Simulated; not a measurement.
Base system: MgO in the rock salt structure (space group Fm-3m, No. 225; a = 4.254 Å). Axes: x, y, z lie along the cube axes.

Calculations: PBE/PAW, scalar-relativistic without spin-orbit coupling.

One thing is altered: tensor shear ε_xy = +1.43 % (engineering shear γ = 0.0286); the atoms relax in the strained cell.

Question: Predict the stress tensor and what it implies for the stiffness.

Answer: Stress of the strained cell less that of the base (GPa, compression positive):
```
   0.09   -4.05    0.00
  -4.05    0.09    0.00
   0.00    0.00   -0.07
```

Then −Δσ/γ with γ = 2ε = 0.0286 gives secant stiffness values (nonlinear terms included at this strain): C66 ≈ 142 GPa.

Whether these cells are dynamically stable was not tested.
